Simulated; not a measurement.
Take CsSnBr3 in the cubic perovskite structure (space group Pm-3m, No. 221) as the base.

```xyz
5
Lattice="5.7645 0.0000 0.0000 0.0000 5.7645 0.0000 0.0000 0.0000 5.7645" Properties=species:S:1:pos:R:3 pbc="T T T"
Cs     0.0000     0.0000     0.0000
Sn     2.8822     2.8822     2.8822
Br     0.0000     2.8822     2.8822
Br     2.8822     2.8822     0.0000
Br     2.8822     0.0000     2.8822
```

Cartesian axes are those of the cell as printed.

Level of theory: DFT with PBEsol, PAW potentials and a 420 eV plane-wave cutoff, scalar-relativistic without spin-orbit coupling.

One thing is altered: the cell is compressed by 1.06 % along x with no lateral relaxation, atoms relaxed at fixed cell.

### Question
Predict the stress tensor and what it implies for the stiffness.

### Answer
Stress of the strained cell less that of the base (GPa, compression positive):
```
   0.58    0.00    0.00
   0.00    0.07    0.00
   0.00    0.00    0.07
```

Then −Δσ_ii/ε with ε = -0.0106 gives relaxed-ion elastic constants: C11 ≈ 55 GPa.

No phonon test of stability was made. Many cubic perovskites are stable only at high temperature; tilts and polar distortions were not tested.
